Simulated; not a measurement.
ZnSe, response to strain

The parent structure is ZnSe in the zinc blende structure (space group F-43m, No. 216; a = 5.733 Å). Axes: x, y, z lie along the cube axes.

Strains are applied to the cell and any free atomic positions relax; under biaxial strain the out-of-plane vector relaxes too.

Levels (PAW): PBE (420 eV, no spin-orbit coupling); r2SCAN (500 eV, scalar-relativistic without spin-orbit coupling).

The base cell above is that of PBE; each level relaxes its own structures.

```tsv
case	band gap, PBE	band gap, r2SCAN
biaxial strain −4.63 %, plane normal [001], relaxed out of plane	1.14 eV	1.86 eV
biaxial strain −1.58 %, plane normal [001], relaxed out of plane	1.16 eV	?
biaxial strain +0.85 %, plane normal [110], relaxed out of plane	1.06 eV	?
isotropic strain −1.54 %	1.34 eV	?
isotropic strain −0.49 %	1.21 eV	?
isotropic strain +0.87 %	1.05 eV	1.76 eV
isotropic strain +3.34 %	0.78 eV	?
uniaxial strain ε_yy = −1.76 %	1.18 eV	1.90 eV
uniaxial strain ε_zz = −4.05 %	1.22 eV	1.94 eV
strain tensor (xx, yy, zz, yz, xz, xy) = (−0.68, +1.19, +0.02, −0.26, +0.13, +0.82) %	1.08 eV	1.78 eV
strain tensor (xx, yy, zz, yz, xz, xy) = (+0.17, +0.67, +0.95, +0.27, −0.33, +0.32) %	1.05 eV	1.75 eV
tensor shear ε_yz = +2.84 %	0.97 eV	?
```

Task: What belongs in the blanks?

Result: 
- biaxial strain −1.58 %, plane normal [001], relaxed out of plane, band gap, r2SCAN: 1.88 eV
- biaxial strain +0.85 %, plane normal [110], relaxed out of plane, band gap, r2SCAN: 1.77 eV
- isotropic strain −1.54 %, band gap, r2SCAN: 2.07 eV
- isotropic strain −0.49 %, band gap, r2SCAN: 1.93 eV
- isotropic strain +3.34 %, band gap, r2SCAN: 1.46 eV
- tensor shear ε_yz = +2.84 %, band gap, r2SCAN: 1.65 eV

PBE lies below r2SCAN in every row, by 0.68 eV to 0.73 eV. Near ties aside, they put the cases in the same order.

A biaxial case was relaxed in a doubled cell and then solved in the primitive one. Stability against distortions was not tested.
